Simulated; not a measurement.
The parent structure is InP in the zinc blende structure (space group F-43m, No. 216; a = 5.960 Å). Axes: x, y, z lie along the cube axes.

Calculations: PBE/PAW, spin-orbit coupling left out.

For the base:

- Valley order: Γ 0.44 eV; L along ⟨111⟩ 1.38 eV; X along ⟨100⟩ 1.85 eV

Modification: compressive biaxial strain of 1.67 % in the plane normal to [111], as in epitaxy on a mismatched substrate; the out-of-plane cell vector and the atoms relax.

What happens to the out-of-plane strain, energy relative to the base and valley order?

The out-of-plane strain amounts to +0.95 %; the energy grows by 6.1 meV/atom; the valley order (the lowest conduction-band minima on the path, energy above the VBM, named in the base's zone) goes from Γ 0.44 eV; L along ⟨111⟩ 1.38 eV; X along ⟨100⟩ 1.85 eV to Γ 0.50 eV; L along [1-11] 1.31 eV; L along [111] 1.60 eV; X along [100] 1.71 eV.

The levels and masses belong to the bands next to the band gap. No phonon test of stability was made.
